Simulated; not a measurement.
Starting structure for the (111) surface of RuAl in its 1x1 cell (cut with top plane Al, bottom plane Ru), outermost plane spacing 0.87 Å in the ideal cut.

```xyz
14
Lattice="4.2477 0.0000 0.0000 -2.1239 3.6786 0.0000 0.0000 0.0000 27.5000" Properties=species:S:1:pos:R:3 pbc="T T T"
Ru     2.1239     1.2262     8.1141
Al     0.0000     2.4524     8.9811
Ru     0.0000     0.0000     9.8482
Al     2.1239     1.2262    10.7153
Ru     0.0000     2.4524    11.5823
Al     0.0000     0.0000    12.4494
Ru     2.1239     1.2262    13.3165
Al     0.0000     2.4524    14.1835
Ru     0.0000     0.0000    15.0506
Al     2.1239     1.2262    15.9177
Ru     0.0000     2.4524    16.7847
Al     0.0000     0.0000    17.6518
Ru     2.1239     1.2262    18.5189
Al     0.0000     2.4524    19.3859
```

Computed with PBE (plane waves to 420 eV, PAW).

Set-up: 14 atoms, Al7Ru7, 11.3 Å thick at the start; mesh 10x10x1; 0.1 eV smearing; dipole correction on; all atoms relaxed; symmetry of the start imposed; no spin, no spin-orbit, no U.

Problem. Which atoms move most when this structure relaxes, how far, and what energy is gained?

Solution. the energy falls by 0.15 eV. Moves over a fifth of the largest (Å, atoms counted from 1):

| atom | Δx | Δy | Δz |
|---|---|---|---|
| Ru1 | 0.00 | 0.00 | 0.18 |
| Al14 | 0.00 | 0.00 | -0.13 |
| Ru3 | 0.00 | 0.00 | -0.08 |
| Al4 | 0.00 | 0.00 | 0.04 |

Path of the relaxation:

```tsv
step	E − E_final (eV)	largest force component (eV/Å)
1	0.154	1.137
2	0.013	0.344
3	0.001	0.096
4	0.000	0.013
5	0.000	0.013
```
